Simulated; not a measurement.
Structures of equal composition on the (111) surface of silicon: Ge on one of 1 atoms of the third shell, no caps; Ge on all surface atoms, no caps; Ge on all atoms bonded under the surface atoms, no caps. The slabs share one bottom face, and each structure is named by its start. These are constructed structures in small cells; real faces may alloy, dewet or reconstruct in larger ones, and not all known structures of the face are among them. Slabs of about 12 Å, Fermi-Dirac smearing of 0.025 eV. Bottom of the slabs: built like the top, H on every dangling bond, free. Relaxed from the named starts with such symmetry as they have, on meshes of like density; energies extrapolated to zero smearing; spin only where a row says so; no spin-orbit coupling, no U. Brackets mark spin-polarised runs, whose order is one that fits the cell.

These are PBE (plane waves to 420 eV, PAW) values and carry that method's errors.

**Question.** Rank these by energy per 1x1 cell (lowest first), as PBE gives it.

**Answer.** Ge on all surface atoms, no caps (0.000 eV [spin, 0.9 μB a cell], gap 0.03 eV on the mesh, about the smearing width), Ge on one of 1 atoms of the third shell, no caps (0.165 eV [spin, 1.0 μB a cell], gap 0.22 eV on the mesh), Ge on all atoms bonded under the surface atoms, no caps (0.208 eV [spin, 1.0 μB a cell], gap 0.23 eV on the mesh)
